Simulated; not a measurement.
Reference: ScAs (Fm-3m), PBEsol, DFPT electron-phonon coupling, linearised Boltzmann equation (plane waves, PAW, scalar-relativistic); geometry: relaxed with this functional, without spin-orbit coupling.

```cif
data_As4Sc4
_chemical_formula_sum 'Sc4 As4'
_space_group_name_H-M_alt 'Fm-3m'
_space_group_IT_number 225
_space_group_name_Hall '-F 4 2 3'
_cell_length_a 5.41006
_cell_length_b 5.41006
_cell_length_c 5.41006
_cell_angle_alpha 90.000
_cell_angle_beta 90.000
_cell_angle_gamma 90.000
loop_
_atom_site_label
_atom_site_type_symbol
_atom_site_symmetry_multiplicity
_atom_site_Wyckoff_symbol
_atom_site_fract_x
_atom_site_fract_y
_atom_site_fract_z
_atom_site_occupancy
Sc1 Sc 4 a 0.00000 0.00000 0.00000 1
As1 As 4 b 0.50000 0.50000 0.50000 1
```
(The calculation used a cell of 2 atoms; values per cell refer to that cell.)

The resistivity at 300 K is 14.3 μΩ·cm.

### Question
Swap Sc for Y, keeping the structure type. How do these values move?

### Answer
YAs (Fm-3m): volume per atom 19.8 to 23.7 Å³; resistivity at 300 K rises (14.3 μΩ·cm to 21 μΩ·cm).

### Question
Replace As by Bi on the same sites and relax. What happens?

### Answer
ScBi (Fm-3m): volume per atom 19.8 to 26.2 Å³; resistivity at 300 K rises (14.3 μΩ·cm to 18.2 μΩ·cm).

### Question
Replace Sc by La on the same sites and relax. What happens?

### Answer
LaAs (Fm-3m): volume per atom 19.8 to 28.5 Å³; resistivity at 300 K rises (14.3 μΩ·cm to 68 μΩ·cm).

Moves up to 16 % count as about the same. Semimetals, whose carrier density and resistivity hang on the band overlap, which PBEsol tends to overestimate; harmonic phonons alone scatter; means over directions. Halving the electron mesh moves these values by up to 11 %; q meshes are mostly untested. Some of the runs warned that the eigensolver left states short of its tolerance. Spin-orbit coupling is left out.

Formula and space group known from diffraction (Crystallography Open Database), not checked to be the room-temperature form: LaAs (Fm-3m), ScAs (Fm-3m), YAs (Fm-3m). Computed structure with no diffraction record at hand here (it may be known, metastable or hypothetical): ScBi (Fm-3m). The missing spin-orbit coupling matters most for ScBi (Fm-3m).
